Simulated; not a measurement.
Gap of wurtzite InAs, (10-10) cell, strained to InP (InAs held in this type, which need not be the stable form; held in plane at the lattice of InP), on one geometry relaxed at PBE.

Values marked by level come from r2SCAN (plane waves to 500 eV, PAW); HSE06 (plane waves to 420 eV, PAW). Geometries and values that name no level are of the first. Scalar-relativistic, without spin–orbit coupling. Its k-point mesh 7×5×4, Fermi–Dirac width 0.01 eV. HSE06 ran on meshes of its own (5×3×3); its edges and gaps are taken over the mesh and over extra points off it, mostly where PBE has its edges.

```
level     gap (eV)
------  ----------
r2SCAN  (withheld)
HSE06         0.30
```

### Question
Some entries are withheld; supply them.

### Answer

- r2SCAN, gap (eV): 0.03
